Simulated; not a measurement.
We consider ZrO2 (Pbca, No. 61, 24 atoms in the cell; start mp-1190186; a measured phase of this formula has another space group), described by PBEsol+SOC (PAW).

Run with plane-wave cutoff 520 eV, 6×4×6 k mesh (along the axes of the cell as run), Fermi–Dirac smearing 0.01 eV, PAW data made under PBE.

Cell (relaxed with PBEsol):

```cif
data_O16Zr8
_chemical_formula_sum 'Zr8 O16'
_space_group_name_H-M_alt 'P 1'
_space_group_IT_number 1
_cell_length_a 5.07147
_cell_length_b 10.04378
_cell_length_c 5.24857
_cell_angle_alpha 90.000
_cell_angle_beta 90.000
_cell_angle_gamma 90.000
loop_
_space_group_symop_operation_xyz
  'x, y, z'
loop_
_atom_site_label
_atom_site_type_symbol
_atom_site_fract_x
_atom_site_fract_y
_atom_site_fract_z
_atom_site_occupancy
Zr1 Zr 0.75258 0.38469 0.96503 1
Zr2 Zr 0.24742 0.61531 0.03497 1
Zr3 Zr 0.74742 0.61531 0.46503 1
Zr4 Zr 0.25258 0.38469 0.53497 1
Zr5 Zr 0.25258 0.11531 0.03497 1
Zr6 Zr 0.74742 0.88469 0.96503 1
Zr7 Zr 0.24742 0.88469 0.53497 1
Zr8 Zr 0.75258 0.11531 0.46503 1
O1 O 0.62789 0.29014 0.62497 1
O2 O 0.37211 0.70986 0.37503 1
O3 O 0.87211 0.70986 0.12497 1
O4 O 0.12789 0.29014 0.87503 1
O5 O 0.12789 0.20986 0.37503 1
O6 O 0.87211 0.79014 0.62497 1
O7 O 0.37211 0.79014 0.87503 1
O8 O 0.62789 0.20986 0.12497 1
O9 O 0.99770 0.47741 0.26121 1
O10 O 0.00230 0.52259 0.73879 1
O11 O 0.50230 0.52259 0.76121 1
O12 O 0.49770 0.47741 0.23879 1
O13 O 0.49770 0.02259 0.73879 1
O14 O 0.50230 0.97741 0.26121 1
O15 O 0.00230 0.97741 0.23879 1
O16 O 0.99770 0.02259 0.76121 1
```

### Question
Predict the band gap and smallest direct gap on the k points sampled.

### Answer

- band gap: 3.74 eV (indirect)
- smallest direct gap on the k points sampled: 3.87 eV

The computed numbers hold no vibrational or temperature effects.

A start named mp-… is a Materials Project structure, which need not be a measured phase.
